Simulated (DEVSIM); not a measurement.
Device: abrupt CdTe p-n junction, at 300 K.

```
layer (left to right)  material  thickness (μm)  Nd (cm⁻³)  Na (cm⁻³)  τn (s)  τp (s)
---------------------  --------  --------------  ---------  ---------  ------  ------
1                          CdTe            53.0          -     7.5e16  1.6e-9  1.6e-9
2                          CdTe            1.40     8.3e14          -  1.6e-9  1.6e-9
```

Left contact: ohmic. Right contact: ohmic. Voltage is applied to the left contact. Recombination: SRH at mid-gap, radiative, Auger. Mobility is constant in doping. Where it depends on doping, it is μmin + (μ − μmin)/(1 + (N/Nref)^α).

Constants are typed, rounded textbook-type inputs, not results; the design itself was drawn at random and stands for no fabricated device. Values at 300 K. The table also holds parameters that only a changed run uses.

| parameter | CdTe |
|---|---|
| gap (eV) | 1.5 |
| affinity (eV) | 4.28 |
| permittivity | 10.2 |
| Nc (cm⁻³) | 8e17 |
| Nv (cm⁻³) | 1.8e19 |
| μn (cm²/Vs) | 1000 |
| μp (cm²/Vs) | 80 |
| μn,min | 100 |
| μp,min | 10 |
| Nref,n | 1e17 |
| Nref,p | 1e17 |
| αn | 0.6 |
| αp | 0.6 |
| B (cm³/s) | 1e-10 |
| Cn (cm⁶/s) | 1e-30 |
| Cp (cm⁶/s) | 1e-30 |

DEVSIM, 1D drift-diffusion, Boltzmann statistics, complete ionisation; no tunnelling, impact ionisation, image-force lowering or self-heating.

Base results: largest field in the device at zero bias (V/cm) 22000; potential step across the device at zero bias (V) 1.181; dark forward voltage at 1 A/cm² (V) 1.022.

Task: What follows from this one change: thickness of layer 2 1.4 → 0.28 μm?

Result: largest field in the device at zero bias 22000 → 41000 V/cm; potential step across the device at zero bias little changed (1.181 V); dark forward voltage at 1 A/cm² 1.022 → 0.968 V.

Task: What follows from this one change: minority lifetime in layer 2 1.6e-09 → 1.6e-08 s?

Result: largest field in the device at zero bias little changed (22000 V/cm); potential step across the device at zero bias little changed (1.181 V); dark forward voltage at 1 A/cm² 1.022 → 1.043 V.

Task: What follows from this one change: doping Na of layer 1 7.5e+16 → 2.2e+15 cm^-3?

Result: largest field in the device at zero bias 22000 → 15000 V/cm; potential step across the device at zero bias 1.181 → 1.089 V; dark forward voltage at 1 A/cm² 1.022 → 1.180 V.

Task: What follows from this one change: doping Nd of layer 2 8.3e+14 → 2.5e+16 cm^-3?

Result: largest field in the device at zero bias 22000 → 90000 V/cm; potential step across the device at zero bias 1.181 → 1.269 V; dark forward voltage at 1 A/cm² 1.022 → 1.090 V.

Task: What follows from this one change: doping-dependent mobility in place of the constant one?

Result: largest field in the device at zero bias little changed (22000 V/cm); potential step across the device at zero bias little changed (1.181 V); dark forward voltage at 1 A/cm² 1.022 → 1.027 V.
